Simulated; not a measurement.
System: interstitial O in Li2ZrO3 (C2/c) (charge state -2). The step: a concerted move, in which O travels most; the atom moves 1.78 Å along (-0.32, 0.01, -0.27) of the unit cell; the moving atom starts with neighbours Li at 1.90, Li at 1.92; O at 2.37, O at 2.46; Zr at 2.13, Zr at 2.17, Zr at 2.43 Å and ends with Li at 1.82, Li at 1.93; O at 2.35; 2 Zr at 2.06 Å. DFT values are from the program (plane-wave PAW, 420 eV unless said) in a cell of 96 host sites, spin-restricted, static, with no finite-size correction. The charge state is imposed; whether it is stable for some Fermi level was not computed. Sites that were not tried may lie lower. The start lies 0.12 eV above the lowest site run (PBE). For the PBE band: the saddle point's order was not checked.

```csv
Level,Forward barrier (eV),Cost of the band or of the saddle's single point
"CHGNet universal potential (has no charge state), its own band",0.48,-
"PBE, the Γ point alone, band relaxed",0.71,around 19 core-minutes (rough)
"PBE, a 2×2×2 k-point mesh shifted by half a step, same geometries",0.71,around 3 core-minutes (rough)
"HSE06, Γ point alone, same geometries",___,about 7 core-minutes (a rough figure)
```

Task: Complete the blanks.

Result: 
- HSE06, Γ point alone, same geometries, Forward barrier (eV): 0.66

The program is an electronic-structure code.
